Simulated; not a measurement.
Consider a 32-atom cell of (Al,Ga)N started in the wurtzite structure, site fractions Al 0.688, Ga 0.312, short-range order -0.07 in the first shell of the mixed sites (0 is random, a negative value favours unlike neighbours), space group Cm at the end. Its start:

```
CELL_PARAMETERS angstrom
      6.31303     0.00026     0.00002
     -3.15629     5.46686     0.00000
      0.00004     0.00002    10.16425
ATOMIC_POSITIONS crystal
  Ga 0.16716 0.33373 0.99957
  Al 0.16615 0.33216 0.49890
  Ga 0.16716 0.83343 0.99957
  Al 0.16615 0.83399 0.49890
  Al 0.66557 0.33279 0.00089
  Al 0.66690 0.33345 0.49740
  Al 0.66600 0.83300 0.00024
  Al 0.66802 0.83401 0.49830
  Al 0.33422 0.16711 0.25148
  Al 0.33316 0.16658 0.74737
  Ga 0.33449 0.66724 0.25185
  Al 0.33298 0.66649 0.74681
  Al 0.83277 0.16642 0.24991
  Ga 0.83336 0.16680 0.74847
  Al 0.83277 0.66636 0.24991
  Ga 0.83336 0.66657 0.74847
  N  0.16393 0.32690 0.19292
  N  0.17272 0.33596 0.68655
  N  0.16393 0.83703 0.19292
  N  0.17272 0.83675 0.68655
  N  0.66610 0.33305 0.19011
  N  0.66039 0.33020 0.68397
  N  0.67338 0.83669 0.18855
  N  0.66061 0.83031 0.68475
  N  0.33313 0.16657 0.43912
  N  0.34054 0.17027 0.93495
  N  0.33317 0.66659 0.44482
  N  0.34047 0.67023 0.93459
  N  0.83344 0.16663 0.43800
  N  0.82591 0.16354 0.94208
  N  0.83344 0.66681 0.43800
  N  0.82591 0.66237 0.94208
```

The mixing enthalpy is taken against the end members in the wurtzite type, relaxed in the same cell and mesh.

Computed with PBE (plane waves to 420 eV, PAW). No spin–orbit coupling; PBE gaps are too small against experiment. Its k-point mesh 4×4×2, Fermi–Dirac width 0.01 eV.

```tsv
end member	weight	volume per atom (Å³)	PBE gap (eV)
AlN	0.688	10.65	4.03
GaN	0.312	11.76	1.71
```

### Question
Predict the alloy's volume, bond lengths, mixing enthalpy and gap.

### Answer
volume per atom: 10.99 Å³
Al–N bonds: 1.910 Å on average, from 1.894 to 1.927 (44)
Ga–N bonds: 1.962 Å on average, from 1.952 to 1.977 (20)
mixing enthalpy per site of the mixed sublattice: 11 meV
departure of the mean lattice parameter from Vegard's line: under 0.15 %, inside the noise of the relaxations
PBE gap over the mesh and listed points off it: 3.19 eV
gap bowing from this cell (PBE): 0.5 eV
